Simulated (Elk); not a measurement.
Elk run on LiBr (Fm-3m, 2 atoms in the cell): self-consistent single point.

Computed with Elk with PBEsol, all-electron FP-LAPW, Elk's shipped species files, APW+lo basis with extra local orbitals.

```yaml
crystal:
  lattice:
    - [0.00000, 2.75999, 2.75999]
    - [2.75999, 0.00000, 2.75999]
    - [2.75999, 2.75999, 0.00000]
  atoms:
    - { symbol: Li, position: [0.00000, 0.00000, 0.00000] }
    - { symbol: Br, position: [0.50000, 0.50000, 0.50000] }
```

Reference input (self-consistent single point, DFT, PBE, all-electron FP-LAPW, Elk's shipped species files, APW+lo basis with extra local orbitals): xctype = 20; rgkmax = 7.5; swidth = 0.000734986 Ha; ngridk = 10 10 10; tforce = true; gmaxvr = 18 1/bohr; lmaxapw = 10; lmaxo = 8; nxlo = 2; lorbcnd = true; lradstp = 2; nrmtscf = 2. This run's input differs from it in these lines:

```diff
@@ -4,3 +4,3 @@
 xctype
-  20
+  22
```

The program printed (abridged):

```
│ Self-consistent loop started │
│ Loop number : 1 │
 total energy                :     -2616.61490317
│ Loop number : 2 │
 total energy                :     -2616.57593312
RMS change in Kohn-Sham potential (target) :    9.511861403     (  0.1000000000E-05)
Absolute change in total energy (target)   :   0.3897005297E-01 (  0.1000000000E-03)
│ Loop number : 3 │
 total energy                :     -2614.61534147
RMS change in Kohn-Sham potential (target) :    4.855626039     (  0.1000000000E-05)
Absolute change in total energy (target)   :    1.970334161     (  0.1000000000E-03)
│ Loop number : 4 │
   [... lines left out ...]
Absolute change in total energy (target)   :   0.3260901076E-03 (  0.1000000000E-03)
│ Loop number : 13 │
 total energy                :     -2612.51922911
RMS change in Kohn-Sham potential (target) :   0.1371142105E-05 (  0.1000000000E-05)
Absolute change in total energy (target)   :   0.1053879114E-03 (  0.1000000000E-03)
│ Loop number : 14 │
 total energy                :     -2612.51922824
RMS change in Kohn-Sham potential (target) :   0.7338258130E-06 (  0.1000000000E-05)
Absolute change in total energy (target)   :   0.2721973124E-04 (  0.1000000000E-03)
Convergence targets achieved

│ Loop number : 15 │

Energies :
 Fermi                       :     0.523926785158E-01
 total energy                :     -2612.51922762

Density of states at Fermi energy :   0.1359554549E-06
 (states/Hartree/unit cell)

Estimated indirect band gap :   0.1735389988
 from k-point     15 to k-point      1
Estimated direct band gap   :   0.1736564848
 at k-point      1

Charges :
 core                        :    18.00000000
 valence                     :    20.00000000
 interstitial                :    2.387236120
 muffin-tins (core leakage)
  species :    1 (Li)
   atom    1                 :    2.083480102     (   0.000000000    )
  species :    2 (Br)
   atom    1                 :    33.52928378     (  0.2365525859E-04)
 total in muffin-tins        :    35.61276388
   [... lines left out ...]
   total force               :     0.00000000   -0.00000000    0.00000000
   total magnitude           :     0.00000000
 species :    2 (Br)
  atom :    1
   Hellmann-Feynman          :    -0.00000000    0.00000000   -0.00000000
   IBS                       :     0.00000000   -0.00000000    0.00000000
   total force               :    -0.00000000    0.00000000   -0.00000000
   total magnitude           :     0.00000000
```

The run converged in 15 iterations. The count includes the last loop, which Elk runs after its targets are met. Against the reference run the gap on the mesh goes from 4.886 to 4.722 eV.

The starting cell comes from a database of computed structures (which also holds hypothetical and non-ambient phases and stackings), without a prior relaxation at this level. Its lattice was rescaled by a random factor within 2.5 % of one. Values depend on the basis (sphere radii, cutoffs, local orbitals), which need not be converged.
